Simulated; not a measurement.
**A computed series for CoPtO2: pressure series**

Consider CoPtO2 (space group R-3m, No. 166; non-magnetic).

```cif
data_CoO2Pt
_chemical_formula_sum 'Co1 Pt1 O2'
_space_group_name_H-M_alt 'P 1'
_space_group_IT_number 1
_cell_length_a 6.18959
_cell_length_b 6.18959
_cell_length_c 6.18959
_cell_angle_alpha 26.657
_cell_angle_beta 26.657
_cell_angle_gamma 26.657
loop_
_space_group_symop_operation_xyz
  'x, y, z'
loop_
_atom_site_label
_atom_site_type_symbol
_atom_site_fract_x
_atom_site_fract_y
_atom_site_fract_z
_atom_site_occupancy
Co1 Co 0.50000 0.50000 0.50000 1
Pt1 Pt 0.00000 0.00000 0.00000 1
O1 O 0.11236 0.11236 0.11236 1
O2 O 0.88764 0.88764 0.88764 1
```

Cell and atoms are relaxed at each pressure.

All numbers come from Kohn–Sham DFT with the PBE functional, run with PAW and 420 eV plane waves, no spin-orbit coupling.

| pressure (GPa) | volume per atom (Å³/atom) |
|---|---|
| -2 | 10.616 |
| -1 | ? |
| 0 | 10.521 |
| 0.3 | 10.507 |
| 0.7 | 10.488 |
| 1.5 | 10.452 |
| 3 | 10.387 |
| 5 | 10.302 |
| 10 | 10.108 |

### Question
Fit the third-order Birch–Murnaghan form P(V) = (3B₀/2)[(V₀/V)^(7/3) − (V₀/V)^(5/3)]·[1 + (3/4)(B₀′ − 4)((V₀/V)^(2/3) − 1)] (squares taken in P) to the rows shown and predict the withheld row.

### Answer
Least squares on the printed values gives V₀ = 10.521 Å³/atom, B₀ = 226 GPa, B₀′ = 4.9; this predicts 10.568 Å³/atom, and the run gives 10.568 Å³/atom, in agreement.

Load acts through the strain it causes; cell and atoms are relaxed under it. No phonon test of stability was made. Competing high-pressure phases were not computed. Starting moments died away, wholly or in part, for the base; another magnetic solution may exist. No Hubbard U is applied and the magnetic state is the run's own (CoPtO2 not spin-polarised; CoPtO2 non-magnetic); other magnetic orders, which need larger cells, were not tried and could change the volumes. The base started in P1 and relaxed to R-3m at this level. The final runs are not spin-polarised. An odd electron count without spin: CoPtO2.
